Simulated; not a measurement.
```
CELL_PARAMETERS angstrom
     19.50000     0.00000     0.00000
      0.00000    19.50000     0.00000
      0.00000     0.00000     2.71855
ATOMIC_POSITIONS crystal
  Fe 0.27948 0.42970 0.50000
  Fe 0.27948 0.57030 0.50000
  Fe 0.35268 0.35268 0.00000
  Fe 0.35251 0.50000 0.00000
  Fe 0.35268 0.64732 0.00000
  Fe 0.42970 0.27948 0.50000
  Fe 0.42623 0.42623 0.50000
  Fe 0.42623 0.57377 0.50000
  Fe 0.42970 0.72052 0.50000
  Fe 0.50000 0.35251 0.00000
  Fe 0.50000 0.50000 0.00000
  Fe 0.50000 0.64749 0.00000
  Fe 0.57030 0.27948 0.50000
  Fe 0.57377 0.42623 0.50000
  Fe 0.57377 0.57377 0.50000
  Fe 0.57030 0.72052 0.50000
  Fe 0.64732 0.35268 0.00000
  Fe 0.64749 0.50000 0.00000
  Fe 0.64732 0.64732 0.00000
  Fe 0.72052 0.42970 0.50000
  Fe 0.72052 0.57030 0.50000
```

These are PBE (plane waves to 420 eV, PAW) values and carry that method's errors. Mesh 1×1×22. Collinear spin, started with parallel moments, and moments remain. Periodic along z alone, with about 11 Å of vacuum beside it. A model structure. It keeps the symmetry and period of its start, so it need not be a minimum against all distortions. No Hubbard term is applied. Fermi–Dirac width 0.05 eV. Buckling under compression is shut out by symmetry and the short period.

Problem. Say what this body is, and give its properties.

Solution. Bare Fe wire along [100], 21 atoms a period. An idealised model, cut from the bulk lattice.
| Item | Result |
|---|---|
| largest distance between nuclei across the axis | 9.03 Å |
| energy over the bulk Fe | +698 meV/atom |
| net spin moment | 55.81 μB a period |
| PBE gap | none (under 0.01 eV) |
| work function (PBE) | 4.08 eV |
| axial stiffness dF/dε | 157 nN |
